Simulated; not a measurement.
Reference: SiC (P6_3mc), r2SCAN with spin-orbit coupling, rigid bands (plane waves, PAW); axes and stresses refer to this cell.

```
CSi
1.0
    3.07597     0.00000     0.00000
   -1.53798     2.66386     0.00000
    0.00000     0.00000     5.04775
Si C
2 2
Direct
  0.33333   0.66667   0.99959
  0.66667   0.33333   0.49959
  0.33333   0.66667   0.37541
  0.66667   0.33333   0.87541
```

- electron conductivity mass = 0.36 mₑ
- electron mass along z = 0.26 mₑ
- electron mass along x = 0.43 mₑ

```csv
Change,electron conductivity mass,electron mass along z,electron mass along x
biaxial stress in the c plane of -10 GPa (compression positive),…,0.26 mₑ,…
biaxial stress in the c plane of -15 GPa (compression positive),0.33 mₑ,0.79 mₑ,0.25 mₑ
uniaxial stress along c of 20 GPa (compression positive),0.35 mₑ,…,0.40 mₑ
```

### Question
Fill in the missing entries.

### Answer

- biaxial stress in the c plane of -10 GPa (compression positive), electron conductivity mass: 0.36 mₑ
- biaxial stress in the c plane of -10 GPa (compression positive), electron mass along x: 0.44 mₑ
- uniaxial stress along c of 20 GPa (compression positive), electron mass along z: 0.27 mₑ

Masses are for dilute carriers at 300 K, harmonic means over directions unless an axis is named. Stresses and pressures are the targets of the relaxation.  The structure type is held under load, also where the real crystal would transform.
